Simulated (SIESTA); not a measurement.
**A short convergence ladder for PbI₂ (P6_3mc, 6 atoms in the cell)**

```
CELL_PARAMETERS angstrom
      4.64093     0.00000     0.00000
     -2.32046     4.01916     0.00000
      0.00000     0.00000    14.62399
ATOMIC_POSITIONS crystal
  Pb 0.66667 0.33333 0.50010
  Pb 0.33333 0.66667 0.00010
  I  0.66667 0.33333 0.87135
  I  0.33333 0.66667 0.37135
  I  0.00000 0.00000 0.12855
  I  0.00000 0.00000 0.62855
```

Base method: LDA PW92, numerical atomic orbitals DZP, PseudoDojo LDA standard norm-conserving potentials (rewritten from UPF to PSML) (SIESTA).

Base settings: XC.functional = LDA; XC.authors = PW92; potentials = PseudoDojo LDA standard; PAO.BasisSize = DZP; PAO.EnergyShift = 0.005 Ry; MeshCutoff = 400 Ry; kgrid.MonkhorstPack = 3 3 1; OccupationFunction = FD; ElectronicTemperature = 0.02 eV; MaxSCFIterations = 150.

**The force threshold of a relaxation**

On PbI2 (P3m1, 6 atoms in the cell): one atom moved by 0.15 angstrom.

In this ladder: MD.TypeOfRun = FIRE; MD.Steps = 40.

The mesh stays at the base's, so the ladder's end is converged at best in this setting alone.

Only quantities that move along the ladder and can be compared are tabulated.

| MD.MaxForceTol | free energy less the last step's (meV/atom) | largest force left (eV/Å) | relaxation steps |
|---|---|---|---|
| 0.2 eV/Ang | 1.20 | 0.1620 | 5 |
| 0.1 eV/Ang | 0.49 | 0.0897 | 10 |
| 0.05 eV/Ang | 0.07 | 0.0468 | 14 |
| 0.03 eV/Ang | 0.01 | 0.0231 | 22 |
| 0.02 eV/Ang | 0.00 | 0.0157 | 23 |
| 0.01 eV/Ang | 0.00 | 0.0073 | 24 |
| 0.005 eV/Ang | 0.00 | 0.0024 | 25 |
| 0.002 eV/Ang | 0.00 | 0.0020 | 32 |
| 0.001 eV/Ang | 0.00 | 0.0008 | 38 |

Coarsest MD.MaxForceTol that holds the free energy within 0.05 meV/atom of the last step, with all finer ones: 0.03 eV/Ang; the step before is off by 0.07 meV/atom.

Coarsest MD.MaxForceTol that holds the largest force left within 0.005 eV/Å of the last step, with all finer ones: 0.005 eV/Ang; the step before is off by 0.0064 eV/Å.

On the base run: the starting cell comes from a database of computed structures (which also holds hypothetical and non-ambient phases and stackings), without a prior relaxation at this level. Its lattice was rescaled by up to half a per cent. Values carry the incompleteness of an atom-centred basis.
